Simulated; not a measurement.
SiO2 (C2/c, No. 15) was calculated with PBE (plane waves, PAW).

Run with plane-wave cutoff 520 eV, 6×6×6 k mesh, perturbation theory, scalar-relativistic PAW data made under PBE.

Computed at the level's own relaxed cell.

**Question.** Predict the electronic dielectric constant ε∞ (mean over three axes).

**Answer.** 
- electronic dielectric constant ε∞ (mean over three axes) = 4.09

Note: the relaxation could not lower the start's symmetry, so the cell can be a saddle point above a distorted one; the run finds an imaginary mode (328i cm⁻¹), so the cell is a saddle point at this level; the volume lies 6 % above that of the published cell.
